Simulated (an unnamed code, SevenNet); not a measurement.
# RbBr (Pm-3m, No. 221; start mp-23303; another space group than a measured phase of this formula): equilibrium lattice constant a by level of theory

No measured value is used here.

Task: Put these levels in order of the equilibrium lattice constant a that they give for RbBr (Pm-3m, No. 221; start mp-23303; another space group than a measured phase of this formula), smallest first: HSE06 (unnamed code), PBEsol (unnamed code), SevenNet-0 (SevenNet), r²SCAN (unnamed code).

Result: PBEsol (4.073 Å), r²SCAN (4.126 Å), HSE06 (4.163 Å), SevenNet-0 (4.199 Å)

PBEsol, r²SCAN, HSE06, SevenNet-0: the relaxation could not lower the start's symmetry, so the cell can be a saddle point above a distorted one. K meshes differ between the levels. The unnamed code's density-functional and Hartree–Fock values are scalar-relativistic unless marked +SOC, with PAW data made under PBE.

Machine-learned potentials (SevenNet-0) are trained on DFT data, which may include these solids.

A start named mp-… is a Materials Project structure, which can be a computed phase never made.
